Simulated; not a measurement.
Consider the energy of the free In(101) sheet (cell A) over In (I4/mmm). Reaction: 2 In (I4/mmm) → cell A. Negative: the products are lower in energy. The value is per atom of the right-hand side.

Cell A: a sheet of composition In2 laid out as a (101) plane of In (I4/mmm), 2 atoms, oblique cell of 3.37 × 5.91 Å (9.9 Å²), symmetry C2/m, 2.8 Å thick under 16 Å of vacuum, in-plane vectors held at the crystal's; planes from bottom to top: In × 2; all atoms within 0.5 Å of the crystal's sites, so no reconstruction; a model cell; spin state with PBE: run without spin, k-point mesh 28×16×1.
```yaml
crystal:
  lattice:
    - [3.36675, 0.00000, 0.00000]
    - [-5.11932, 2.95456, 0.00000]
    - [0.00000, 0.00000, 18.76163]
  atoms:
    - { symbol: In, position: [0.01809, 0.97545, 0.42444] }
    - { symbol: In, position: [0.99301, 0.63288, 0.57556] }
```

Reference: In (I4/mmm), 1 atom in the cell, a perfect crystal on lattice vectors that match the other cells', k-point mesh 28×16×17 on the run's own vectors. With PBE this crystal relaxed to a tetragonal cell compressed along c relative to fcc, whereas real indium is elongated along c; the sheet is cut from the compressed form.

Computed with an electronic-structure code (plane waves, PAW), the program's default PAW set, cutoff 420 eV, 500 eV for r2SCAN. The structures are at rest with PBE, within the held lattices; other levels are single points on them. Neutral cells; Fermi-Dirac smearing of at most 0.10 eV in the solids, energies taken to zero width. The lattices are those relaxed with PBE or held as stated, so at other levels the solids can be strained, which adds to the spread. A dispersion term (D3(BJ), or D4 for r2SCAN) was computed beside these levels and is taken off wherever the name lacks it. Nuclei at rest; no vibrational terms. Spin-orbit coupling is left out. Cell A was started from less symmetric positions and relaxed to C2/m.

### Question
Predict the value from r2SCAN.

### Answer
256 meV/atom, for 2 In (I4/mmm) → cell A.

### Question
What do the other levels give, and how wide is the spread?

### Answer
```json
[
 {"Functional": "PBE", "value (meV/atom)": "209", "less r2SCAN": "-47"}
]
```

The levels span 47 meV/atom, from PBE (209) to r2SCAN (256).

The program is a first-principles code.
